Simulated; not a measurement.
For B (model structure, started from the C4 type, I4₁32, No. 214, 4 atoms in the cell), PBE-D3(BJ) (PAW) gives:

```
Quantity                   Value
------------------  ------------
lattice constant a       4.627 Å
cohesive energy     5.71 eV/atom
```

Problem. What does r²SCAN (PAW) give for the same quantities?

Solution. 
- lattice constant a: 4.639 Å (rises by 0.3 %)
- cohesive energy: 5.55 eV/atom (decreases by 0.16 eV/atom)

Changes are worked out from the printed values.

Unless a cell is named, each level is at its own relaxed cell (PBE-D3(BJ) 12.38, r²SCAN 12.48 Å³/atom).

The program's density-functional and Hartree–Fock values are scalar-relativistic unless marked +SOC, with PAW data made under PBE.

A model structure was made by putting elements into a prototype or built by hand; it is no filed structure, need not be a known phase, and can be a saddle point held by its symmetry.
